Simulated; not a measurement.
Given:

```
CELL_PARAMETERS angstrom
      0.00000     3.10283     2.97977
      2.97977     0.00000     2.97977
      2.97977     3.10283     0.00000
ATOMIC_POSITIONS crystal
  P  0.75000 0.75000 0.75000
  In 0.00000 0.00000 0.00000
```

No spin polarisation.

Method: PBE (PAW; 420 eV plane waves; spin-orbit coupling left out). Settings: 10×10×10 k-points, 0.05 eV Fermi–Dirac smearing.

### Question
Predict the valence-band top at Γ and band gap.

### Answer
- Valence-band top at Γ (three highest levels, from the VBM): 0.00, 0.00, -0.19 eV
- Band gap: 0.15 eV

Relaxations can't break the symmetry they start with, and stability was not tested. The cell may lie outside the range where this phase exists. Whether a small gap is open or closed can change with the level of theory.
